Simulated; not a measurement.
What tensor shear ε_xy = +0.86 % does to HfC

Base system: HfC in the rock salt structure (space group Fm-3m, No. 225; a = 4.651 Å; relaxed with 0.1 eV smearing). Axes: x, y, z lie along the cube axes.

It is then changed as follows: tensor shear ε_xy = +0.86 % (engineering shear γ = 0.0172), atoms relaxed at fixed cell.

Calculations: PBE/PAW, no spin-orbit coupling. k-mesh 21×21×21 (Γ-centred); smearing 0.1 eV (Fermi–Dirac).

| quantity | base | changed | shift |
|---|---|---|---|
| volume per atom | 12.58 Å³ | 12.58 Å³ | 0.00 Å³ |
| space group | Fm-3m (No. 225) | Immm (No. 71) | – |
| energy relative to the base (free energy F) | 0 meV/atom | +2.0 meV/atom | +2.0 meV/atom |
| pressure (mean of the normal stresses, compression positive) | 0.0 GPa | 0.0 GPa | 0.0 GPa |
| band gap | zero | zero | – |
| stress (xx, yy, zz, yz, xz, xy; compression positive) | – | (0.0, 0.0, 0.0, 0.0, 0.0, -2.9) GPa | – |

Final structure:

```yaml
crystal:
  lattice:
    - [0.02000, 2.32565, 2.32565]
    - [2.32565, 0.02000, 2.32565]
    - [2.34565, 2.34565, 0.00000]
  atoms:
    - { symbol: Hf, position: [0.00000, 0.00000, 0.00000] }
    - { symbol: C, position: [0.50000, 0.50000, 0.50000] }
```

The cells carry an imposed strain or load. No phonon test of stability was made. The final runs are not spin-polarised.
